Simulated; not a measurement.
A structure of Li(Nb,Sb)O3 alloy cell Li2NbO6Sb (LiNbO3 type start) off equilibrium:

```yaml
crystal:
  lattice:
    - [-0.00041, -6.00639, -4.64663]
    - [-5.20245, 3.00364, -4.64765]
    - [5.20148, 3.00355, -4.64663]
  atoms:
    - { symbol: Li, position: [0.77701, 0.77463, 0.27453] }
    - { symbol: Li, position: [0.77331, 0.27682, 0.77312] }
    - { symbol: Li, position: [0.28094, 0.77965, 0.78086] }
    - { symbol: Li, position: [0.27119, 0.27276, 0.27577] }
    - { symbol: Li, position: [0.27453, 0.27463, 0.77701] }
    - { symbol: Li, position: [0.27577, 0.77276, 0.27119] }
    - { symbol: Li, position: [0.78086, 0.27965, 0.28094] }
    - { symbol: Li, position: [0.77312, 0.77682, 0.77332] }
    - { symbol: Sb, position: [0.49140, 0.49182, 0.99158] }
    - { symbol: Sb, position: [0.49131, 0.99177, 0.49096] }
    - { symbol: Nb, position: [0.99387, 0.49044, 0.50192] }
    - { symbol: Nb, position: [0.99881, 0.00355, 0.99202] }
    - { symbol: Sb, position: [0.99158, 0.99182, 0.49140] }
    - { symbol: Nb, position: [0.99202, 0.50355, 0.99881] }
    - { symbol: Nb, position: [0.50192, 0.99044, 0.99387] }
    - { symbol: Sb, position: [0.49096, 0.49176, 0.49131] }
    - { symbol: O, position: [0.73970, 0.04215, 0.40934] }
    - { symbol: O, position: [0.73764, 0.54347, 0.91481] }
    - { symbol: O, position: [0.23722, 0.04420, 0.91998] }
    - { symbol: O, position: [0.23863, 0.54080, 0.41872] }
    - { symbol: O, position: [0.92157, 0.73895, 0.54379] }
    - { symbol: O, position: [0.91764, 0.23651, 0.04337] }
    - { symbol: O, position: [0.41278, 0.73825, 0.03978] }
    - { symbol: O, position: [0.41136, 0.23918, 0.54548] }
    - { symbol: O, position: [0.04273, 0.91753, 0.23909] }
    - { symbol: O, position: [0.04061, 0.41523, 0.73723] }
    - { symbol: O, position: [0.54293, 0.91821, 0.73697] }
    - { symbol: O, position: [0.54687, 0.41249, 0.23995] }
    - { symbol: O, position: [0.03978, 0.23825, 0.41278] }
    - { symbol: O, position: [0.04337, 0.73650, 0.91764] }
    - { symbol: O, position: [0.54379, 0.23895, 0.92158] }
    - { symbol: O, position: [0.54548, 0.73917, 0.41136] }
    - { symbol: O, position: [0.23995, 0.91249, 0.54687] }
    - { symbol: O, position: [0.23909, 0.41753, 0.04273] }
    - { symbol: O, position: [0.73722, 0.91523, 0.04061] }
    - { symbol: O, position: [0.73697, 0.41821, 0.54293] }
    - { symbol: O, position: [0.91481, 0.04347, 0.73764] }
    - { symbol: O, position: [0.91998, 0.54420, 0.23722] }
    - { symbol: O, position: [0.41872, 0.04080, 0.23864] }
    - { symbol: O, position: [0.40934, 0.54215, 0.73970] }
```

These are PBE (plane waves to 420 eV, PAW) values and carry that method's errors. Spin–orbit coupling is left out; the runs are not spin-polarised. Its k-point mesh 3×3×3, Fermi–Dirac width 0.01 eV.

Task: What forces act on the atoms (eV/Å, in the order given), and what is the pressure?

Result: 
```tsv
atom	Fx	Fy	Fz
Li1	-0.021	0.037	-0.044
Li2	0.000	-0.044	-0.043
Li3	0.012	-0.011	0.050
Li4	0.005	0.010	-0.036
Li5	-0.042	0.000	-0.044
Li6	-0.006	-0.009	-0.036
Li7	0.015	-0.005	0.050
Li8	0.038	0.021	-0.043
Sb9	-0.081	-0.017	0.030
Sb10	0.072	-0.047	0.134
Nb11	0.251	0.013	-0.178
Nb12	-0.188	0.023	-0.236
Sb13	-0.026	0.078	0.030
Nb14	-0.114	0.151	-0.236
Nb15	0.114	-0.224	-0.178
Sb16	0.077	-0.039	0.134
O17	-0.078	0.046	-0.009
O18	0.075	-0.251	-0.234
O19	0.192	0.323	0.146
O20	0.010	0.364	0.216
O21	0.317	-0.237	0.201
O22	0.138	-0.322	0.100
O23	-0.165	0.076	-0.180
O24	-0.031	0.037	-0.011
O25	-0.383	-0.182	0.234
O26	-0.363	0.011	0.185
O27	0.218	0.145	-0.281
O28	0.004	-0.001	-0.041
O29	-0.148	0.105	-0.180
O30	0.348	0.042	0.100
O31	0.364	-0.156	0.201
O32	-0.048	0.008	-0.011
O33	0.003	-0.003	-0.041
O34	-0.035	0.423	0.234
O35	-0.190	0.309	0.185
O36	-0.017	-0.262	-0.281
O37	0.254	0.061	-0.234
O38	-0.184	-0.328	0.146
O39	-0.310	-0.191	0.216
O40	-0.078	0.044	-0.009
```

Pressure: -2.37 GPa.
